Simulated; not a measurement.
Terminations of the (111) surface of fcc Pt, measured from the surface 'clean 1x1'. Atoms come from or go to: Ag: fcc Ag, Cu: fcc Cu, Fe: bcc Fe, ferromagnetic, In: tetragonal indium, Mo: bcc Mo, Os: hcp Os, Pb: fcc Pb, Pt: fcc Pt, Ti: hcp Ti. ΔE is the energy of forming the row's surface from that one (negative: more stable at these reservoirs); the vacuum level's shift is aligned on the shared bottom. No zero-point or thermal terms. These are constructed structures in small cells; real faces may alloy, dewet or reconstruct in larger ones, and not all known structures of the face are among them. Slabs of about 11 Å with all that they carry, Fermi-Dirac smearing of 0.1 eV. Bottom of the slabs: a bare face, its two planes held. Relaxed from the named starts with such symmetry as they have, on meshes of like density; energies extrapolated to zero smearing; no spin-orbit coupling, no U. Spin-polarised runs, if any, are marked in brackets, and their order is one that fits the cell; the others ran without spin. A dash marks a value that is undefined for that row (no clear gap, or no work function of a gapped slab) or was not read reliably on its mesh.

These are PBE (plane waves to 420 eV, PAW) values and carry that method's errors.

| surface | atoms added per 1x1 | ΔE per 1x1 (eV) | shift of the vacuum level (eV) | work function (eV) |
|---|---|---|---|---|
| a layer of Os in place of the second plane | +1 Os, -1 Pt | 0.28 | -0.43 | 5.28 |
| a layer of In in place of the second plane | +1 In, -1 Pt | (withheld) | -0.29 | 5.41 |
| a pseudomorphic layer of Os in the host's stacking | +1 Os | (withheld) | -0.15 | 5.53 |
| a pseudomorphic layer of Ti in the host's stacking | +1 Ti | -0.46 | -1.28 | 4.40 |
| one added row of Pt in 4 | +0.25 Pt | 0.17 | -0.52 | 5.16 |
| one row in 3 of the top plane missing | -0.333 Pt | 0.30 | -0.29 | 5.40 |
| (√3x√3)R30° layer of Pb, one a cell, on the site that continues the host's stacking | +0.333 Pb | -0.51 | -1.95 | 3.73 |
| a layer of Mo in place of the third plane | +1 Mo, -1 Pt | (withheld) | 0.05 | 5.76 |
| a pseudomorphic layer of Fe in the host's stacking [spin, 3.3 μB a cell] | +1 Fe | 0.27 | -1.18 | 4.50 |
| a pseudomorphic layer of Fe in the other hollow [spin, 3.5 μB a cell] | +1 Fe | 0.29 | -1.20 | 4.48 |
| a layer of Cu in place of the third plane | +1 Cu, -1 Pt | (withheld) | 0.04 | 5.74 |
| a layer of Ag in place of the third plane | +1 Ag, -1 Pt | 0.05 | 0.04 | 5.75 |

Some entries are withheld; supply them.


- a layer of In in place of the second plane, ΔE per 1x1 (eV): 0.00
- a pseudomorphic layer of Os in the host's stacking, ΔE per 1x1 (eV): 0.97
- a layer of Mo in place of the third plane, ΔE per 1x1 (eV): -0.77
- a layer of Cu in place of the third plane, ΔE per 1x1 (eV): -0.23
